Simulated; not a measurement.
**(Ga,Al)2O3: AlGaO₃**

A 40-atom cell of (Ga,Al)2O3 started in the beta-gallia structure, site fractions Ga 0.500, Al 0.500, short-range order +0.50 in the first shell of the mixed sites (0 is random, a negative value favours unlike neighbours), space group P2/m at the end, an ordered arrangement that its symmetry holds.

The mixing enthalpy is taken against the end members in the beta-gallia type (which need not be the stable form of Al2O3), relaxed in the same cell and mesh.

These are PBE (plane waves to 420 eV, PAW) values and carry that method's errors. Spin–orbit coupling is left out; PBE gaps are too small against experiment. Its k-point mesh 4×2×4, Fermi–Dirac width 0.01 eV.

The volume per atom is 10.30 Å³, the Al–O bonds is 1.897 Å on average, from 1.781 to 2.063 (40) and the Ga–O bonds comes out as 1.949 Å on average, from 1.846 to 2.073 (40). The mixing enthalpy per site of the mixed sublattice is 25 meV and the departure of the mean lattice parameter from Vegard's line is under 0.15 %, inside the noise of the relaxations. The PBE gap over the mesh and listed points off it is 2.72 eV.

```
CELL_PARAMETERS angstrom
      0.00000    -6.02069     0.00000
     11.86193     0.00000    -2.91136
      0.00107     0.00000     5.76849
ATOMIC_POSITIONS crystal
  Al 0.00000 0.08748 0.79499
  Al 0.50000 0.08748 0.79499
  Ga 0.25000 0.59164 0.79476
  Ga 0.75000 0.59164 0.79476
  Al 0.00000 0.91252 0.20501
  Al 0.50000 0.91252 0.20501
  Ga 0.25000 0.40836 0.20524
  Ga 0.75000 0.40836 0.20524
  Ga 0.00000 0.66579 0.32149
  Ga 0.50000 0.66579 0.32149
  Al 0.25000 0.15063 0.30879
  Al 0.75000 0.15063 0.30879
  Ga 0.00000 0.33421 0.67851
  Ga 0.50000 0.33421 0.67851
  Al 0.25000 0.84937 0.69121
  Al 0.75000 0.84937 0.69121
  O  0.00000 0.15302 0.10667
  O  0.50000 0.15302 0.10667
  O  0.25000 0.67084 0.11016
  O  0.75000 0.67084 0.11016
  O  0.00000 0.84698 0.89333
  O  0.50000 0.84698 0.89333
  O  0.25000 0.32916 0.88984
  O  0.75000 0.32916 0.88984
  O  0.00000 0.16381 0.55840
  O  0.50000 0.16381 0.55840
  O  0.25000 0.68381 0.57478
  O  0.75000 0.68381 0.57478
  O  0.00000 0.83619 0.44160
  O  0.50000 0.83619 0.44160
  O  0.25000 0.31619 0.42522
  O  0.75000 0.31619 0.42522
  O  0.00000 0.49898 0.25954
  O  0.50000 0.49898 0.25954
  O  0.25000 0.99262 0.25448
  O  0.75000 0.99262 0.25448
  O  0.00000 0.50102 0.74046
  O  0.50000 0.50102 0.74046
  O  0.25000 0.00738 0.74552
  O  0.75000 0.00738 0.74552
```
